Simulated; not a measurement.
# InP: response to strain

The reference is InP in the zinc blende structure (space group F-43m, No. 216; a = 5.960 Å). Axes: x, y, z lie along the cube axes.

Strains are applied to the cell and any free atomic positions relax.

Level of theory: plane-wave PAW DFT at the PBE level (unnamed code 420 eV), without spin-orbit coupling.

Notes on the quantities. energy relative to the base: free energy F; pressure: mean of the normal stresses, compression positive.

```json
[
 {"change": "base", "energy relative to the base": "0 meV/atom", "volume per atom": "26.46 Å³", "electron mass": "0.037 mₑ (at Γ)", "band gap": "0.44 eV", "pressure": "0.00 GPa"},
 {"change": "uniaxial strain ε_zz = −2.50 %", "energy relative to the base": "+4.6 meV/atom", "volume per atom": "25.80 Å³", "electron mass": "0.042 mₑ along z, 0.049 mₑ across (at Γ)", "band gap": "0.50 eV", "pressure": "1.58 GPa"},
 {"change": "uniaxial strain ε_zz = −2.00 %", "energy relative to the base": "+2.9 meV/atom", "volume per atom": "25.93 Å³", "electron mass": "0.041 mₑ along z, 0.046 mₑ across (at Γ)", "band gap": "0.49 eV", "pressure": "1.25 GPa"},
 {"change": "uniaxial strain ε_zz = −1.50 %", "energy relative to the base": "+1.6 meV/atom", "volume per atom": "26.06 Å³", "electron mass": "0.040 mₑ along z, 0.044 mₑ across (at Γ)", "band gap": "0.48 eV", "pressure": "0.92 GPa"},
 {"change": "uniaxial strain ε_zz = −1.00 %", "energy relative to the base": "+0.7 meV/atom", "volume per atom": "26.19 Å³", "electron mass": "0.039 mₑ along z, 0.042 mₑ across (at Γ)", "band gap": "0.47 eV", "pressure": "0.61 GPa"},
 {"change": "uniaxial strain ε_zz = −0.50 %", "energy relative to the base": "+0.2 meV/atom", "volume per atom": "26.32 Å³", "electron mass": "0.039 mₑ (at Γ)", "band gap": "0.45 eV", "pressure": "0.30 GPa"},
 {"change": "uniaxial strain ε_zz = +0.50 %", "energy relative to the base": "+0.2 meV/atom", "volume per atom": "26.59 Å³", "electron mass": "–", "band gap": "0.41 eV", "pressure": "-0.30 GPa"},
 {"change": "uniaxial strain ε_zz = +1.00 %", "energy relative to the base": "+0.7 meV/atom", "volume per atom": "26.72 Å³", "electron mass": "0.035 mₑ along z, 0.032 mₑ across (at Γ)", "band gap": "0.37 eV", "pressure": "-0.58 GPa"},
 {"change": "uniaxial strain ε_zz = +1.50 %", "energy relative to the base": "+1.6 meV/atom", "volume per atom": "26.85 Å³", "electron mass": "0.033 mₑ along z, 0.029 mₑ across (at Γ)", "band gap": "0.34 eV", "pressure": "-0.86 GPa"},
 {"change": "uniaxial strain ε_zz = +2.50 %", "energy relative to the base": "+4.4 meV/atom", "volume per atom": "27.12 Å³", "electron mass": "–", "band gap": "0.27 eV", "pressure": "-1.40 GPa"}
]
```

Masses are band curvatures over ±0.01 Å⁻¹ around the edge. No phonon test of stability was made. The zero or small gap of InP under uniaxial strain ε_zz = +2.50 % can change with the level of theory.
